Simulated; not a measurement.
# bulk 2H MoS2: the defect Fe interstitial

These are PBE-D3(BJ), PAW (plane waves to 420 eV) values and carry that method's errors. A supercell of 54 sites (3×3×1 repeats of a cell of 6 atoms) was used; the energies come from a 3×3×2 Γ-centred sampling of its zone. Site at the start: void with 6S nearest. Energies of charged states are corrected for periodic images (point charge plus alignment at distant sites). Dielectric constants: PBE linear response of the host. Host gap at this level: 0.77 eV. These values are not converged in cell size to better than tenths of an eV. PBE underestimates the host's gap, which shifts levels and can delocalise carriers. Spin–orbit coupling is left out, and no Hubbard U is applied to the open shells. Each state is the lowest found from its start.

The name describes the start; the neighbours show where the atoms ended.

Charges with a result: +2, +1, 0, −1. Others weren't obtained, and one of them could lie lower, also by skipping a charge.

| charge | moment (μB) | point group | largest move off a lattice site (Å) | neighbours of the last Fe atom of the defect at the end (Å) | image correction with alignment (eV) | above the lowest spin state (eV) |
|---|---|---|---|---|---|---|
| +2† | fractional | – | 0.06 | S 2.37, S 2.37, S 2.37, S 2.37, S 2.37, S 2.37 | 0.87 | 0.00 |
| +2† | not spin-polarised | – | 0.10 | S 2.29, S 2.29, S 2.29, S 2.29, S 2.29, S 2.29 | 0.82 | 0.52 |
| +1 | 3.0 | D3d | 0.06 | S 2.35, S 2.35, S 2.35, S 2.35, S 2.35, S 2.35 | 0.38 | 0.00 |
| +1 | 3.0 | D3d | 0.06 | S 2.35, S 2.35, S 2.35, S 2.35, S 2.35, S 2.35 | 0.38 | 0.00 |
| 0† | 3.0 | – | 0.06 | S 2.35, S 2.35, S 2.35, S 2.35, S 2.35, S 2.35 | 0.00 | 0.00 |
| 0† | not spin-polarised | – | 0.08 | S 2.28, S 2.28, S 2.28, S 2.28, S 2.28, S 2.29 | 0.00 | 0.42 |
| −1† | fractional | – | 0.04 | S 2.33, S 2.33, S 2.33, S 2.33, S 2.34, S 2.34 | -0.29 | 0.00 |

† Not settled in this cell, so no level is given: charge +2: fractional moment, carriers not clearly localised, level within 0.1 eV of a band edge or past it; charge 0: a level filled in part, carriers not clearly localised, level within 0.1 eV of a band edge or past it; charge −1: fractional moment, a level filled in part, carriers not clearly localised, level within 0.1 eV of a band edge or past it.

Point groups are those of the whole cell at tolerances of 0.03 and 0.1 Å ("near" where only the looser one holds); none is given for unsettled states.

Starting moments that weren't kept: charge +1 began with 1 μB and ended with 3.0; charge 0 began with 2 μB and ended with 3.0; charge −1 began with 1 μB and ended with 2.6.

Flagged in the runs: a doubtful potential alignment, a host whose relaxation on this sampling wasn't shown to rest, a strain field that reaches the edge of the cell.
